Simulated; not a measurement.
# A computed series for ZnGeAs2: pressure series

Base system: ZnGeAs₂ in the chalcopyrite structure (space group I-42d, No. 122; a = 5.655 Å, c = 11.187 Å).

Cell and atoms are relaxed at each pressure.

Calculations: PBEsol, PAW, 420 eV (scalar-relativistic without spin-orbit coupling).

| P (GPa) | V (Å³/atom) |
|---|---|
| 0.90 | 22.076 |
| 2.10 | 21.726 |
| 4.50 | 21.108 |
| 14.99 | 19.173 |
| 22.49 | 18.214 |
| 30.00 | 17.448 |

A third-order Birch–Murnaghan fit to these points gives V₀ = 22.36 Å³/atom, B₀ = 69 GPa and B₀′ = 4.5. At pressure 30 GPa the volume is 78.0 % of V₀.

Between the base and pressure 4.5 GPa the gap moves from 0.16 eV to 0.51 eV, a mean slope of 79 meV/GPa.

Load acts through the strain it causes; cell and atoms are relaxed under it. Stability against distortions was not tested. No other phases were tried under pressure. The zero or small gap of ZnGeAs2 can change with the level of theory.
